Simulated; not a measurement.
Functionals compared on the (100) surface of rock-salt CdO in its 1x1 cell (cut with top plane Cd + O, bottom plane Cd + O), outermost plane spacing 2.38 Å in the ideal cut, in the program (plane waves, PAW). The structure was relaxed with PBE; the other rows are single points on it, each with its references at the same level. Cutoff 420 eV (500 eV for r2SCAN).

Model: 12-atom slab, Cd6O6, 11.9 Å thick at the start, 8x8x1 mesh, Fermi-Dirac 0.025 eV, dipole correction, all atoms relaxed; start symmetry kept, larger cells not searched; no spin (closed-shell Cd²⁺ and O²⁻ on a nonpolar face), no spin-orbit, no U. The slab shows no gap on its mesh. These notes are the PBE run's.

```
functional  surface energy (J/m²)          rough cost of the single point
----------  ---------------------  --------------------------------------
PBE                          0.55                                       –
LDA                          0.93          around 40 core-seconds (rough)
PBEsol                       0.75            very roughly 40 core-seconds
RPBE                         0.36          around 40 core-seconds (rough)
r2SCAN                       0.82  about 80 core-seconds (a rough figure)
```

The program is a code for electronic structure.
